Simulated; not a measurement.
BaBrF (P4/nmm, No. 129, 6 atoms in the cell; start COD 9011174), treated with G0W0@PBEsol+SOC (hard PAW, contour deformation, complete-basis limit, spin–orbit shift from PBEsol).

Run with largest k mesh 4×4×2 (not extrapolated in the mesh).

Cell (measured lattice):

BaBrF has the tetragonal space group P4/nmm, origin choice 1 (No. 129), Pearson symbol tP6. Conventional cell: a = 4.5080 Å, b = 4.5080 Å, c = 7.4410 Å, α = 90.00°, β = 90.00°, γ = 90.00°. Ba on 2c sees 4 F at 2.665 Å and 5 Br at 3.401–3.412 Å and 1 Br at 4.029 Å. Br on 2c has 5 Ba at 3.401–3.412 Å and 1 Ba at 4.029 Å. F on 2a sees 4 Ba at 2.665 Å (tetrahedral). (Neighbours: up to the widest gap in distance over summed covalent radii, below 1.35, at either atom; cation-cation and far metal-metal contacts left out.)

**Question.** What does this level give for the band gap?

**Answer.** 
band gap: 7.15 eV

Note: spin–orbit coupling enters as the shift of the gap found with a semilocal functional; the file's cell can be that of a phase stable at another temperature; cell and atoms aren't relaxed at this level.

Computing time: about 2.4 core-hours (a rough figure).

The program is a code for electronic structure.
